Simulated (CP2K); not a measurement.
**Short convergence ladders for α-Sn (diamond type, one atom displaced: R-3m, 2 atoms in the cell)**

```yaml
crystal:
  lattice:
    - [4.60218, 0.00000, 0.00000]
    - [2.30109, 3.98561, 0.00000]
    - [2.30109, 1.32854, 3.75767]
  atoms:
    - { symbol: Sn, position: [0.00443, 0.00443, 0.00443] }
    - { symbol: Sn, position: [0.25000, 0.25000, 0.25000] }
```

Base method: PBE, GPW, DZVP-MOLOPT-SR-GTH basis, GTH-PBE potentials (GTH_POTENTIALS) (CP2K).

Base settings: CUTOFF = 400 Ry; REL_CUTOFF = 40 Ry; SMEAR/METHOD = FERMI_DIRAC; ELECTRONIC_TEMPERATURE = 232.09 K; KPOINTS/SCHEME = MONKHORST-PACK 3 3 3; XC_FUNCTIONAL = PBE; Sn/BASIS_SET = DZVP-MOLOPT-SR-GTH; Sn/POTENTIAL = GTH-PBE-q4; METHOD = GPW; EPS_DEFAULT = 1e-10.

**The k-point mesh**

Moved along: GAMMA_CENTERED.

Only quantities that move along the ladder and can be compared are tabulated.

| KPOINTS/SCHEME | free energy less the last step's (meV/atom) | pressure (GPa) | largest difference of a force vector from the last step's (eV/Å) |
|---|---|---|---|
| MONKHORST-PACK 2 2 2 | 1113.03 | 12.00 | 0.741 |
| MONKHORST-PACK 3 3 3 | 297.97 | 5.11 | 0.234 |
| MONKHORST-PACK 5 5 5 | 39.54 | 3.38 | 0.041 |
| MONKHORST-PACK 6 6 6 | 17.38 | 3.24 | 0.014 |
| MONKHORST-PACK 9 9 9 | 2.34 | 3.18 | 0.004 |
| MONKHORST-PACK 10 10 10 | 1.23 | 3.18 | 0.002 |
| MONKHORST-PACK 11 11 11 | 0.58 | 3.19 | 0.001 |
| MONKHORST-PACK 13 13 13 | 0.00 | 3.19 | 0.000 |

Coarsest KPOINTS/SCHEME that holds the pressure within 0.1 GPa of the last step, with all finer ones: MONKHORST-PACK 6 6 6; the step before is off by 0.19 GPa.

Coarsest KPOINTS/SCHEME that holds the free energy within 5 meV/atom of the last step, with all finer ones: MONKHORST-PACK 9 9 9; the step before is off by 17 meV/atom.

Coarsest KPOINTS/SCHEME that holds the forces within 0.02 eV/Å of the last step, with all finer ones: MONKHORST-PACK 6 6 6; the step before is off by 0.041 eV/Å.

**The k-point mesh at a smearing width of 0.3 eV**

In this ladder: ELECTRONIC_TEMPERATURE = 3481.36 K. Moved along: GAMMA_CENTERED.

Only quantities that move along the ladder and can be compared are tabulated.

```tsv
KPOINTS/SCHEME	free energy less the last step's (meV/atom)	pressure (GPa)	largest difference of a force vector from the last step's (eV/Å)
MONKHORST-PACK 3 3 3	244.89	5.56	0.061
MONKHORST-PACK 4 4 4	75.29	4.25	0.032
MONKHORST-PACK 5 5 5	24.75	3.80	0.019
MONKHORST-PACK 6 6 6	8.38	3.61	0.012
MONKHORST-PACK 7 7 7	2.80	3.53	0.007
MONKHORST-PACK 8 8 8	0.90	3.49	0.003
MONKHORST-PACK 10 10 10	0.07	3.46	0.001
MONKHORST-PACK 12 12 12	0.00	3.46	0.000
```

Coarsest KPOINTS/SCHEME that holds the free energy within 1 meV/atom of the last step, with all finer ones: MONKHORST-PACK 8 8 8; the step before is off by 2.8 meV/atom.

Coarsest KPOINTS/SCHEME that holds the pressure within 0.2 GPa of the last step, with all finer ones: MONKHORST-PACK 6 6 6; the step before is off by 0.34 GPa.

Coarsest KPOINTS/SCHEME that holds the forces within 0.01 eV/Å of the last step, with all finer ones: MONKHORST-PACK 7 7 7; the step before is off by 0.012 eV/Å.

On the base run: the starting cell has typed, rounded lattice constants, without a prior relaxation at this level. Its lattice was rescaled by up to half a per cent. One atom was moved a little off its site on purpose. Values carry the incompleteness of an atom-centred basis. In the base run, with a pressure of about 5 GPa the cell is away from its equilibrium volume at this level. Without a gap this mesh is coarse (it stands for a supercell whose shortest vector is 14 Å).
